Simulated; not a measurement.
## Thickness series in ZnS

The reference is ZnS in the wurtzite structure (space group P6_3mc, No. 186; a = 3.782 Å, c = 6.208 Å). Axes: x lies along a and z along c of the hexagonal cell.

Free-standing slabs (4 atom(s) a layer) normal to the y axis with 15 Å of vacuum; in-plane cell held at bulk.

All numbers come from PBEsol (plane waves to 420 eV, PAW, no spin-orbit coupling).

Notes on the quantities. excess energy per area of both faces: slab less bulk energy over the cell's area: twice a surface energy.

| variant | band gap | change of the spacing d12 from its bulk value of 1.092 Å | excess energy per area of both faces | shortest interatomic distance | thickness between the outermost nuclei |
|---|---|---|---|---|---|
| base | 2.15 eV | – | – | 231.9 pm | – |
| 1 layer | 2.78 eV | – | – | 223.3 pm | 1.48 Å |
| 2 layers | 2.37 eV | -22.2 % | 0.93 J/m² | 220.3 pm | 4.72 Å |
| 3 layers | 2.28 eV | -21.3 % | 0.95 J/m² | 219.7 pm | 7.98 Å |
| 4 layers | 2.23 eV | -21.2 % | 0.96 J/m² | 219.6 pm | 11.24 Å |

The excess energy carries the mismatch between the slab's and the bulk's meshes. No phonon test of stability was made.

The program is a quantum-chemistry and plane-wave code.
